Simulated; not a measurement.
A set of related cells and their Bader charge of Si.

Cell A: a slab of GaAs (zinc blende, F-43m) cut along (111), 40 atoms, hexagonal cell of 8.13 Å (57.2 Å²), symmetry Cm within 0.02 Å, 14.7 Å thick under 16 Å of vacuum, in-plane vectors held at the crystal's; planes from bottom to top: Ga | As4 | Ga4 | As4 | Ga4 | As4 | Ga4 | As4 | Ga4 | Ga2SiAs4, its two faces unlike (dipole correction applied); added, foreign or displaced atoms, below the bottom plane and within the planes: Si bound to 3 As at 2.34–2.44 Å; two times Ga bound to 3 As at 2.41–2.56 Å; Ga bound to 3 As at 2.55 Å; spin state with PBE: no moments, k-point mesh 3×3×1.
```yaml
crystal:
  lattice:
    - [8.12667, 0.00000, 0.00000]
    - [4.06334, 7.03790, 0.00000]
    - [0.00000, 0.00000, 30.93627]
  atoms:
    - { symbol: As, position: [0.99978, 0.00011, 0.28127] }
    - { symbol: Ga, position: [0.15703, 0.15721, 0.31715] }
    - { symbol: As, position: [0.16686, 0.16664, 0.39713] }
    - { symbol: Ga, position: [0.33310, 0.33345, 0.42244] }
    - { symbol: As, position: [0.33318, 0.33341, 0.50310] }
    - { symbol: Ga, position: [0.99942, 0.00029, 0.52733] }
    - { symbol: As, position: [0.99772, 0.00114, 0.60858] }
    - { symbol: Ga, position: [0.16910, 0.16141, 0.63612] }
    - { symbol: As, position: [0.18728, 0.17116, 0.71927] }
    - { symbol: As, position: [0.01866, 0.49067, 0.28761] }
    - { symbol: Ga, position: [0.15703, 0.68576, 0.31715] }
    - { symbol: As, position: [0.16686, 0.66650, 0.39713] }
    - { symbol: Ga, position: [0.33934, 0.83033, 0.42098] }
    - { symbol: As, position: [0.33569, 0.83216, 0.50198] }
    - { symbol: Ga, position: [0.00049, 0.49975, 0.52992] }
    - { symbol: As, position: [0.00174, 0.49913, 0.61109] }
    - { symbol: Ga, position: [0.16910, 0.66949, 0.63612] }
    - { symbol: As, position: [0.18728, 0.64156, 0.71927] }
    - { symbol: Si, position: [0.31595, 0.84202, 0.71666] }
    - { symbol: As, position: [0.49140, 0.01797, 0.28815] }
    - { symbol: Ga, position: [0.68627, 0.15686, 0.31752] }
    - { symbol: As, position: [0.66711, 0.16645, 0.39762] }
    - { symbol: Ga, position: [0.83088, 0.33965, 0.42113] }
    - { symbol: As, position: [0.83299, 0.33642, 0.50220] }
    - { symbol: Ga, position: [0.50075, 0.99928, 0.52860] }
    - { symbol: As, position: [0.50095, 0.00002, 0.60917] }
    - { symbol: Ga, position: [0.66499, 0.16751, 0.63773] }
    - { symbol: As, position: [0.62011, 0.18995, 0.71995] }
    - { symbol: Ga, position: [0.84138, 0.30475, 0.72164] }
    - { symbol: As, position: [0.49140, 0.49063, 0.28815] }
    - { symbol: Ga, position: [0.66728, 0.66636, 0.30294] }
    - { symbol: As, position: [0.66685, 0.66658, 0.38908] }
    - { symbol: Ga, position: [0.83088, 0.82947, 0.42113] }
    - { symbol: As, position: [0.83299, 0.83060, 0.50220] }
    - { symbol: Ga, position: [0.50075, 0.49997, 0.52860] }
    - { symbol: As, position: [0.50095, 0.49903, 0.60917] }
    - { symbol: Ga, position: [0.66467, 0.66766, 0.63511] }
    - { symbol: As, position: [0.66240, 0.66880, 0.71825] }
    - { symbol: Ga, position: [0.84138, 0.85387, 0.72164] }
    - { symbol: Ga, position: [0.33469, 0.33266, 0.24741] }
```

Cell B: a slab of GaAs (zinc blende, F-43m) cut along (111), 40 atoms, hexagonal cell of 8.13 Å (57.2 Å²), symmetry Cm within 0.02 Å, 14.9 Å thick under 16 Å of vacuum, in-plane vectors held at the crystal's; planes from bottom to top: Ga | As4 | Ga3Si | As4 | Ga4 | As4 | Ga4 | As4 | Ga4 | Ga3As4, its two faces unlike (dipole correction applied); added, foreign or displaced atoms, below the bottom plane and within the planes: Si bound to 4 As at 2.41–2.45 Å; three times Ga bound to 3 As at 2.43–2.52 Å; Ga bound to 3 As at 2.66–2.68 Å; spin state with PBE: no moments, k-point mesh 3×3×1.
```yaml
crystal:
  lattice:
    - [8.12667, 0.00000, 0.00000]
    - [4.06334, 7.03790, 0.00000]
    - [0.00000, 0.00000, 30.93627]
  atoms:
    - { symbol: As, position: [0.00660, 0.00660, 0.28416] }
    - { symbol: Si, position: [0.16200, 0.16200, 0.31776] }
    - { symbol: As, position: [0.16658, 0.16658, 0.39565] }
    - { symbol: Ga, position: [0.33428, 0.33428, 0.42217] }
    - { symbol: As, position: [0.33289, 0.33289, 0.50231] }
    - { symbol: Ga, position: [0.00014, 0.00014, 0.52884] }
    - { symbol: As, position: [0.00033, 0.00033, 0.60945] }
    - { symbol: Ga, position: [0.16693, 0.16693, 0.63794] }
    - { symbol: As, position: [0.18611, 0.18611, 0.71963] }
    - { symbol: As, position: [0.01529, 0.48400, 0.28824] }
    - { symbol: Ga, position: [0.16817, 0.67563, 0.31657] }
    - { symbol: As, position: [0.16636, 0.66638, 0.39657] }
    - { symbol: Ga, position: [0.33742, 0.82922, 0.42144] }
    - { symbol: As, position: [0.33447, 0.83384, 0.50201] }
    - { symbol: Ga, position: [0.00029, 0.50017, 0.52912] }
    - { symbol: As, position: [0.00208, 0.49915, 0.60921] }
    - { symbol: Ga, position: [0.16715, 0.66668, 0.63771] }
    - { symbol: As, position: [0.18620, 0.62807, 0.71939] }
    - { symbol: Ga, position: [0.30907, 0.84561, 0.72135] }
    - { symbol: As, position: [0.48400, 0.01529, 0.28824] }
    - { symbol: Ga, position: [0.67563, 0.16817, 0.31657] }
    - { symbol: As, position: [0.66638, 0.16636, 0.39657] }
    - { symbol: Ga, position: [0.82922, 0.33742, 0.42144] }
    - { symbol: As, position: [0.83384, 0.33447, 0.50201] }
    - { symbol: Ga, position: [0.50017, 0.00029, 0.52912] }
    - { symbol: As, position: [0.49915, 0.00208, 0.60921] }
    - { symbol: Ga, position: [0.66668, 0.16715, 0.63771] }
    - { symbol: As, position: [0.62807, 0.18620, 0.71939] }
    - { symbol: Ga, position: [0.84561, 0.30907, 0.72135] }
    - { symbol: As, position: [0.49305, 0.49305, 0.28380] }
    - { symbol: Ga, position: [0.66220, 0.66220, 0.30912] }
    - { symbol: As, position: [0.66690, 0.66690, 0.39177] }
    - { symbol: Ga, position: [0.83200, 0.83200, 0.42188] }
    - { symbol: As, position: [0.83279, 0.83279, 0.50238] }
    - { symbol: Ga, position: [0.50000, 0.50000, 0.52847] }
    - { symbol: As, position: [0.49922, 0.49922, 0.60878] }
    - { symbol: Ga, position: [0.66667, 0.66667, 0.63397] }
    - { symbol: As, position: [0.66670, 0.66670, 0.71556] }
    - { symbol: Ga, position: [0.84560, 0.84560, 0.72113] }
    - { symbol: Ga, position: [0.33045, 0.33045, 0.23967] }
```

Plane-wave PAW calculations with the program, its default PAW set, cutoff 420 eV. The structures are at rest with PBE, within the held lattices. Neutral cells; Fermi-Dirac smearing of at most 0.05 eV in the solids, energies taken to zero width. Larger cells are relaxed from a start prepared with the learned potential CHGNet, on a coarser mesh till forces fall under 0.03 eV/Å, which some starts already meet. No structure search was made; lower ones may exist. No correction for cell size. A dispersion term ran beside these levels; it doesn't touch the electrons. Electrons of density maxima off the nuclei are shared among the atoms. Mean over the atoms, with the range where they differ; positive means electrons lost.

What does PBE give for the Bader charge of Si of each cell (e)?


```
cell   PBE
----  ----
A     0.62
B     0.81
```

With PBE the value of B exceeds that of A by 0.19 e.
